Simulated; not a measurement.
## Response to strain in BaTiO3

Consider BaTiO3 (space group P4mm, No. 99; a = 3.973 Å, c = 4.112 Å). Axes: x, y, z lie along a, b, c of the conventional cell.

Strains are applied to the cell and any free atomic positions relax; under biaxial strain the out-of-plane vector relaxes too; under stress the whole cell relaxes.

All numbers come from an electronic-structure code, r2SCAN, PAW, cutoff 500 eV, no spin-orbit coupling, earlier PAW set.

Notes on the quantities. energy relative to the base: free energy F.

```tsv
variant	energy relative to the base	band gap	volume per atom
base	0 meV/atom	2.23 eV	12.98 Å³
biaxial strain −0.81 %, plane normal [001], relaxed out of plane	+1.5 meV/atom	2.26 eV	12.93 Å³
biaxial strain −0.56 %, plane normal [001], relaxed out of plane	+0.7 meV/atom	2.25 eV	12.94 Å³
isotropic strain −2.12 %	+26 meV/atom	2.33 eV	12.17 Å³
isotropic strain −0.31 %	+0.5 meV/atom	2.25 eV	12.86 Å³
uniaxial strain ε_xx = +0.43 %	+0.2 meV/atom	2.23 eV	13.04 Å³
uniaxial strain ε_yy = +4.80 %	+24 meV/atom	2.14 eV	13.60 Å³
uniaxial stress, 3 GPa compression along z	+3.1 meV/atom	2.23 eV	12.78 Å³
```

The relaxations kept the symmetry of the strained cell, so the polarisation stays along z in every row. The tetragonal base is the room-temperature phase, not the rhombohedral ground state found at low temperature, so even unstrained the polarisation could lower the energy by turning away from z. The large stretch along y and the compression along z favour a turn towards the plane further. No such turn was tried. The final runs are not spin-polarised.
